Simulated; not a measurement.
## Ga2O3: response to strain

Consider Ga2O3 (space group C2/m, No. 12).

```
Ga2O3
1.0
    6.22799    -1.54164     0.00000
    6.22799     1.54164     0.00000
   -1.39171     0.00000     5.71014
Ga O
4 6
Cartesian
  0.01377   0.00000   4.53799
 11.05050   0.00000   1.17215
  7.76490   0.00000   1.79402
  3.29937   0.00000   3.91611
  1.88440   0.00000   0.62328
  9.17987   0.00000   5.08686
  1.37815   0.00000   3.22245
  9.68612   0.00000   2.48769
  5.82098   0.00000   1.46578
  5.24329   0.00000   4.24436
```

Cartesian axes are those of the cell as printed.

Strains are applied to the cell and any free atomic positions relax.

Method: PBE, PAW, 420 eV (spin-orbit coupling left out), earlier PAW set.

Notes on the quantities. energy relative to the base: free energy F.

```csv
variant,energy relative to the base,band gap,largest internal atomic displacement,smallest direct gap
base,0 meV/atom,2.01 eV,–,2.04 eV
isotropic strain +4.69 %,+92 meV/atom,1.03 eV,0.161 Å,–
uniaxial strain ε_xx = +1.29 %,+1.2 meV/atom,1.92 eV,[?],1.93 eV
tensor shear ε_yz = +0.80 %,+0.4 meV/atom,2.01 eV,–,2.04 eV
tensor shear ε_xy = −0.87 %,+0.9 meV/atom,2.01 eV,0.014 Å,2.03 eV
tensor shear ε_xy = −0.99 %,+1.2 meV/atom,2.01 eV,[?],2.03 eV
```

Complete the table.


- uniaxial strain ε_xx = +1.29 %, largest internal atomic displacement: 0.021 Å
- tensor shear ε_xy = −0.99 %, largest internal atomic displacement: 0.016 Å

No phonon test of stability was made.
